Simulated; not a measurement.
CuI in the zinc blende structure, quasi-harmonic approximation with the program, LDA functional, plane-wave PAW. Dynamical quadrupoles are not included in the interpolation of the phonons between the solved wave vectors. Spin-orbit coupling is not included.

```tsv
T (K)	α_L (10⁻⁶/K)	C_P (J/mol/K)	bulk modulus B_T (GPa)	γ
50	2.1	23.2	(withheld)	0.46
100	8.4	39.2	54.8	1.08
200	12.3	47.2	53.1	1.28
400	14.7	50.3	49.4	1.37
450	15.2	(withheld)	48.4	1.39
500	15.7	51.0	47.4	1.40
550	16.2	51.4	46.4	1.42
600	16.7	51.7	45.4	1.43
```

Task: Some entries are withheld; supply them.

Result: 
- 50, bulk modulus B_T (GPa): 55.5
- 450, C_P (J/mol/K): 50.7

No phase change or melting is allowed for: the numbers belong to this structure as given.
